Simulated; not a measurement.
The reference is PbSe in the rock salt structure (space group Fm-3m, No. 225; a = 6.218 Å). Axes: x, y, z lie along the cube axes.

Structures relaxed with PBE (PAW; 420 eV plane waves; no spin-orbit coupling), earlier PAW set.

Base:

Simulated powder pattern, Co Kα, λ = 1.79026 Å (kinematic, ideal powder, no thermal factors, no anomalous dispersion; the 10 strongest lines at most, above 2 %, up to 2θ = 90°):

```tsv
2θ (°)	I/Imax (%)	hkl
28.88	36	(111)
33.47	100	(200)
48.06	75	(220)
57.04	19	(311)
59.83	27	(222)
70.32	13	(400)
77.74	8.2	(331)
80.16	37	(420)
89.71	30	(422)
```

It is then changed as follows: compressive biaxial strain of 0.79 % in the plane normal to [111], as in epitaxy on a mismatched substrate; the out-of-plane cell vector and the atoms relax.

Task: Predict the new powder pattern.

Result: 
Simulated powder pattern, Co Kα, λ = 1.79026 Å (kinematic, ideal powder, no thermal factors, no anomalous dispersion; the 10 strongest lines at most, above 2 %, up to 2θ = 90°):

```tsv
2θ (°)	I/Imax (%)	hkl
28.65	9.2	(111)
29.06	27	(1 1 -1)
33.56	100	(200)
47.93	38	(220)
48.46	37	(2 0 -2)
57.27	9.3	(3 1 -1)
60.24	20	(2 2 -2)
70.54	13	(400)
80.02	19	(420)
80.83	18	(4 0 -2)
```

The indices refer to the base's conventional cell; one index is shown for lines that coincide. The space group is now R-3m (No. 166).

No phonon test of stability was made.
